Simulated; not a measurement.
The starting structures come from a database of crystals and need not be the phases stable at ambient conditions.

Crystal: TeO2 (P4_32_12, not sure to be the ambient phase, 12 atoms a cell, 14.9 Å³ an atom); planes in its conventional cell.

The numbers are results of r2SCAN (plane waves, PAW), not measurements.

The gap is the functional's own, uncorrected, and κ follows it; spin-orbit coupling is left out. κ is the decay constant of the slowest-decaying evanescent state along the plane's normal, the smallest over a coarse mesh of in-plane wavevectors (6×6 for (001), 6×4 for (100)); a finer mesh could lower it, so small differences between planes are uncertain. Mid-gap values are interpolated between the computed energies.

```csv
plane,area of the cell (Å²),mid-gap κ (1/Å),largest κ in the gap (1/Å)
(001),23.3,0.38,0.39
(100),36.9,(withheld),(withheld)
```

**Question.** The slowest decay depends on the direction. Supply the withheld values.

**Answer.** 
- (100), mid-gap κ (1/Å): 0.42
- (100), largest κ in the gap (1/Å): 0.42
